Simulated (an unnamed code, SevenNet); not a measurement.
# How the c axis length of Ta2Si (I4/mcm, No. 140, 6 atoms in the cell; start mp-2783) moves with the method

No measured value is used here.

```csv
level (code),value (Å)
SevenNet-0,5.148
LDA (unnamed code),5.010
PBE (unnamed code),5.083
PBEsol (unnamed code),5.040
PBE-D3(BJ) (unnamed code),5.031
PBE-D4 (unnamed code),5.054
r²SCAN (unnamed code),5.049
r²SCAN-D4 (unnamed code),5.041
r²SCAN+rVV10 (unnamed code),5.038
```

Density-functional levels without +SOC have no spin–orbit coupling. SevenNet-0, LDA, PBE, PBEsol, PBE-D3(BJ), PBE-D4, r²SCAN, r²SCAN-D4, r²SCAN+rVV10: the relaxation could not lower the start's symmetry, so the cell can be a saddle point above a distorted one. The unnamed code's density-functional and Hartree–Fock values are scalar-relativistic unless marked +SOC, with PAW data made under PBE.

Machine-learned potentials (SevenNet-0) are trained on DFT data: a solid inside that data is no test of them.

A start named mp-… is a Materials Project structure, which need not be a measured phase.

The unnamed code is an electronic-structure program.
